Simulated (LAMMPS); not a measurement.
Melts of Ag (fcc) with 75 % of Ag sites Pd cooled to 300 K at several rates.

Computed with classical MD, pair style eam, the elements' _u3.eam files (universal-3 set of Foiles, Baskes and Daw), run in LAMMPS.

```json
[
 {"cooling rate (K/s)": "1e+12", "energy above the crystal": "0.013 eV/atom", "state": "crystallised", "density": "11.5 g/cm³ (one sample)", "coordination number of Ag by Pd": "9.7 (counted to 3.38 Å)", "rough cost": "30 core-minutes"},
 {"cooling rate (K/s)": "1e+13", "energy above the crystal": "0.071 eV/atom", "state": "partly crystallised", "density": "11.3 g/cm³ (one sample)", "coordination number of Ag by Pd": "10.4 (counted to 3.58 Å)", "rough cost": "11 core-minutes"},
 {"cooling rate (K/s)": "1e+14", "energy above the crystal": "0.077 eV/atom", "state": "glass", "density": "11.3 g/cm³ (one sample)", "coordination number of Ag by Pd": "10.2 (counted to 3.58 Å)", "rough cost": "3.0 core-minutes"}
]
```

Costs are rough and include melting and analysis.

Caution (rows 1e+12; 1e+13): the cell keeps the atom count and shape of the starting crystal, which eases freezing.
